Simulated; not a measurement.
Terminations of the (111)A surface of zinc-blende InSb (In plane on top), measured from the surface '2x2 with 3 H on 4 top atoms'. Atoms come from or go to: Al: fcc Al, C: graphite, Cl: ½ Cl2(g), H: ½ H2(g), In: tetragonal indium, O: ½ O2(g), Sb: rhombohedral Sb. ΔE is the energy of forming the row's surface from that one (negative: more stable at these reservoirs); the vacuum level's shift is aligned on the shared bottom. No zero-point or thermal terms. These are constructed structures in small cells; real faces may alloy, dewet or reconstruct in larger ones, and not all known structures of the face are among them. Slabs of about 16 Å with all that they carry, Fermi-Dirac smearing of 0.025 eV. Bottom of the slabs: H caps. Relaxed from the named starts with such symmetry as they have, on meshes of like density; energies extrapolated to zero smearing; no spin-orbit coupling, no U. Spin-polarised runs, if any, are marked in brackets, and their order is one that fits the cell; the others ran without spin. A dash marks a value that is undefined for that row (no clear gap, or no work function of a gapped slab) or was not read reliably on its mesh.

Calculation: PBE (plane waves to 420 eV, PAW).

```tsv
surface	atoms added per 1x1	ΔE per 1x1 (eV)	slab gap (eV)	shift of the vacuum level (eV)	work function (eV)
2x2 with 3 H on 4 top atoms	none	0.00	–	0.00	–
In trimer, 2x2 (2 In–In bonds formed; like top atoms buckled by 1.3 Å)	-0.75 H, +0.75 In	0.27	0.29	-1.06	–
2x2 In adatom at H3	-0.75 H, +0.25 In	?	–	-1.07	3.97
2x2 with 3 Cl on 4 top atoms	+0.75 Cl, -0.75 H	-1.39	–	1.71	–
2x2 Al adatom at H3	+0.25 Al, -0.75 H	0.27	–	-0.97	–
Sb trimer, 2x2	-0.75 H, +0.75 Sb	-0.16	–	-0.14	–
2x2 O adatom at H3 (3 In–O bonds formed) [spin start, no net moment]	-0.75 H, +0.25 O	-0.28	–	-1.18	3.63
2x2 with 1 H on 4 top atoms	-0.5 H	0.13	–	-0.80	3.95
2x2 with 3 OH on 4 top atoms	+0.75 O	-1.91	–	0.76	–
CH3 on every top atom [spin start, no net moment]	+1 C, +2.25 H	?	–	-0.19	4.98
OH on every top atom [spin start, no net moment]	+0.25 H, +1 O	-2.40	–	1.13	6.25
2x2 Al adatom at T4	+0.25 Al, -0.75 H	0.24	–	-0.76	4.26
```

Task: What belongs in the gaps?

Result: 
- 2x2 In adatom at H3, ΔE per 1x1 (eV): 0.08
- CH3 on every top atom [spin start, no net moment], ΔE per 1x1 (eV): -0.65
